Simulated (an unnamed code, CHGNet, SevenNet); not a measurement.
**How the c axis length of Ti2Ga (P6₃/mmc, No. 194) moves with the method**

No measured value is used here.

```tsv
level (code)	value (Å)
CHGNet 0.3.0	5.431
SevenNet-0	5.535
LDA (unnamed code)	5.307
PBE (unnamed code)	5.466
PBEsol (unnamed code)	5.383
```

The unnamed code's density-functional and Hartree–Fock values are scalar-relativistic unless marked +SOC, with PAW data made under PBE.

Machine-learned potentials (CHGNet 0.3.0, SevenNet-0) are trained on DFT data: a solid inside that data is no test of them.

The unnamed code is a program for electronic structure.
